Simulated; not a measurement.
# Computed paths: Cl vacancy in CaCl2 (Pnnm), charge state +1

Defect migration in CaCl2 (Pnnm): Cl vacancy, charge state +1. Computed with PBE, PAW (plane waves to 420 eV).

Cell of 72 host sites held at the relaxed PBE lattice; the Γ point alone; Fermi-Dirac width 0.01 eV, spin-restricted; finite-size errors left in. No zero-point or tunnelling terms. The charge state is imposed; whether it is stable for some Fermi level was not computed. Forms of the defect that were not tried may lie lower.

Barriers: single points on a 2×2×2 k-point mesh shifted by half a step at the bands' geometries.

```
Route                                       Start site over the lowest site run (eV)  Hop (Å)  Forward barrier (eV)  Backward barrier (eV)               Neighbours at the start                            Neighbours at the saddle                        Saddle order  Forward, on the band's own sampling (eV)
------------------------------------------  ----------------------------------------  -------  --------------------  ---------------------  ------------------------------------  --------------------------------------------------  ----------------------------------  ----------------------------------------
a nearby Cl atom hops onto the vacant site                                      0.00     3.66                  0.45                   0.45  Ca at 2.74, Ca at 2.78, Ca at 2.82 Å                Ca at 2.65, Ca at 2.87; Cl at 3.43 Å                         not checked                                      0.45
a nearby Cl atom hops onto the vacant site                                      0.00     3.67                  0.46                   0.46  Ca at 2.74, Ca at 2.78, Ca at 2.82 Å                Ca at 2.65, Ca at 2.88; Cl at 3.43 Å                         not checked                                      0.45
a nearby Cl atom hops onto the vacant site                                      0.00     3.31                  0.55                   0.55            2 Ca at 2.71, Ca at 2.87 Å                                      2 Ca at 2.52 Å  not checked, on a symmetry element                                      0.55
a nearby Cl atom hops onto the vacant site                                      0.00     4.06                  0.74                   0.74  Ca at 2.71, Ca at 2.73, Ca at 2.80 Å  Ca at 2.64, Ca at 3.00, Ca at 3.01; 2 Cl at 3.37 Å  not checked, on a symmetry element                                      0.73
```

Paths come from climbing-image nudged elastic band runs.  A band can be held on a symmetry element, so unchecked saddle points there may be too high.
